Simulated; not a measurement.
Starting structure for H2O on the 1x1 (11-20) surface of corundum (cut with top plane 3 O), one in a 1x1 cell, started at the site 'top O'.

Host crystal: corundum, with a band gap (PBE, scalar-relativistic without spin-orbit coupling).

```yaml
crystal:
  lattice:
    - [5.18160, 0.00000, 0.00000]
    - [0.71886, 7.03251, 0.00000]
    - [0.00000, 0.00000, 26.00000]
  atoms:
    - { symbol: O, position: [0.50000, 0.75000, 0.37215] }
    - { symbol: O, position: [0.85882, 0.40052, 0.38162] }
    - { symbol: O, position: [0.14118, 0.09948, 0.38162] }
    - { symbol: Al, position: [0.76023, 0.63607, 0.40612] }
    - { symbol: Al, position: [0.81354, 0.15668, 0.41001] }
    - { symbol: Al, position: [0.23977, 0.86393, 0.40612] }
    - { symbol: Al, position: [0.18646, 0.34332, 0.41001] }
    - { symbol: O, position: [0.84858, 0.90042, 0.43102] }
    - { symbol: O, position: [0.15142, 0.59958, 0.43102] }
    - { symbol: O, position: [0.50000, 0.25000, 0.43944] }
    - { symbol: O, position: [0.00000, 0.25000, 0.46895] }
    - { symbol: O, position: [0.34991, 0.90355, 0.47359] }
    - { symbol: O, position: [0.65009, 0.59645, 0.47359] }
    - { symbol: Al, position: [0.29310, 0.14590, 0.50367] }
    - { symbol: Al, position: [0.29310, 0.64590, 0.49633] }
    - { symbol: Al, position: [0.70690, 0.35410, 0.50367] }
    - { symbol: Al, position: [0.70690, 0.85410, 0.49633] }
    - { symbol: O, position: [0.34991, 0.40355, 0.52641] }
    - { symbol: O, position: [0.65009, 0.09645, 0.52641] }
    - { symbol: O, position: [0.00000, 0.75000, 0.53105] }
    - { symbol: O, position: [0.50000, 0.75000, 0.56056] }
    - { symbol: O, position: [0.84858, 0.40042, 0.56898] }
    - { symbol: O, position: [0.15142, 0.09958, 0.56898] }
    - { symbol: Al, position: [0.81354, 0.65668, 0.58999] }
    - { symbol: Al, position: [0.76023, 0.13607, 0.59388] }
    - { symbol: Al, position: [0.18646, 0.84332, 0.58999] }
    - { symbol: Al, position: [0.23977, 0.36393, 0.59388] }
    - { symbol: O, position: [0.85882, 0.90052, 0.61838] }
    - { symbol: O, position: [0.14118, 0.59948, 0.61838] }
    - { symbol: O, position: [0.50000, 0.25000, 0.62785] }
    - { symbol: O, position: [0.50000, 0.25000, 0.69092] }
    - { symbol: H, position: [0.60060, 0.35949, 0.69669] }
    - { symbol: H, position: [0.63099, 0.14051, 0.69669] }
```

These are PBE with D3(BJ) dispersion (plane waves to 420 eV, PAW) values and carry that method's errors.

Slab: 33 atoms, 6.6 Å thick at the start under the adsorbate (thin: gaps and levels are the slab's own); k 4x3x1, smearing 0.01 eV, dipole-corrected; 13 atoms held, the rest relaxed; no symmetry held; no spin, no spin-orbit, no U. Held atoms (counted from 1): 1, 2, 3, 4, 5, 6, 7, 8, 9, 10, 11, 12, 13.

Q: Which atoms move most when this structure relaxes, how far, and what energy is gained?

A: the energy falls by 6.82 eV; the adsorbate came apart. At the end it is bonded to Al + O. In D3-corrected PBE this state lies 0.05 eV over the lowest of the starts that converged ('top Al', where the adsorbate came apart). Moves over a fifth of the largest (Å, atoms counted from 1):

| atom | Δx | Δy | Δz |
|---|---|---|---|
| O31 | 0.91 | 2.24 | -0.75 |
| H33 | -0.26 | 1.64 | -1.32 |
| H32 | -0.53 | 1.86 | -0.60 |

Path of the relaxation:

| step | E − E_final (eV) | largest force component (eV/Å) |
|---|---|---|
| 1 | 6.818 | 12.226 |
| 8 | 2.047 | 0.278 |
| 14 | 1.816 | 0.264 |
| 22 | 1.700 | 0.740 |
| 29 | 1.267 | 0.436 |
| 36 | 0.230 | 0.872 |
| 43 | 0.019 | 0.165 |
| 51 | 0.000 | 0.025 |
